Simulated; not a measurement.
Start of a relaxation of MoSi2N4 on MoSi2N4 on MoSi2N4 (facing N atop N, which symmetry holds and which is mostly a maximum against sliding):

```
CELL_PARAMETERS angstrom
      2.89406     0.00000     0.00000
     -1.44703     2.50633     0.00000
      0.00000     0.00000    45.20000
ATOMIC_POSITIONS crystal
  N  0.66667 0.33333 0.19912
  Si 0.00000 0.00000 0.21018
  N  0.00000 0.00000 0.24889
  Mo 0.33333 0.66666 0.27655
  N  0.00000 0.00000 0.30420
  Si 0.00000 0.00000 0.34292
  N  0.66667 0.33333 0.35398
  N  0.66667 0.33333 0.42257
  Si 0.33333 0.66666 0.43363
  N  0.33333 0.66666 0.47235
  Mo 0.00000 0.00000 0.50000
  N  0.33333 0.66666 0.52765
  Si 0.33333 0.66666 0.56637
  N  0.66667 0.33333 0.57743
  N  0.66667 0.33333 0.64602
  Si 0.00000 0.00000 0.65708
  N  0.00000 0.00000 0.69580
  Mo 0.33333 0.66666 0.72345
  N  0.00000 0.00000 0.75111
  Si 0.00000 0.00000 0.78982
  N  0.66667 0.33333 0.80088
```

Computed with PBE+D3(BJ) (plane waves to 420 eV, PAW). Scalar-relativistic, without spin–orbit coupling; the runs are not spin-polarised. Its k-point mesh 12×12×1, Fermi–Dirac width 0.01 eV. A dipole correction is on.

Held fixed: the whole cell; free forces relaxed under 0.012 eV/Å.

Problem. What does it relax into, and how much energy is released?

Solution. The energy falls by 0.052 eV, and the end has space group P-6m2, which the start had and the run cannot lower; the largest move of an atom within the cell is 0.245 Å (Si6).

```
CELL_PARAMETERS angstrom
      2.89406     0.00000     0.00000
     -1.44703     2.50633     0.00000
      0.00000     0.00000    45.20000
ATOMIC_POSITIONS crystal
  N  0.66667 0.33333 0.19422
  Si 0.00000 0.00000 0.20553
  N  0.00000 0.00000 0.24402
  Mo 0.33333 0.66667 0.27153
  N  0.00000 0.00000 0.29902
  Si 0.00000 0.00000 0.33750
  N  0.66667 0.33333 0.34875
  N  0.66667 0.33333 0.42278
  Si 0.33333 0.66667 0.43403
  N  0.33333 0.66667 0.47251
  Mo 0.00000 0.00000 0.50000
  N  0.33333 0.66667 0.52749
  Si 0.33333 0.66667 0.56597
  N  0.66667 0.33333 0.57722
  N  0.66667 0.33333 0.65125
  Si 0.00000 0.00000 0.66250
  N  0.00000 0.00000 0.70098
  Mo 0.33333 0.66667 0.72847
  N  0.00000 0.00000 0.75598
  Si 0.00000 0.00000 0.79447
  N  0.66667 0.33333 0.80578
```
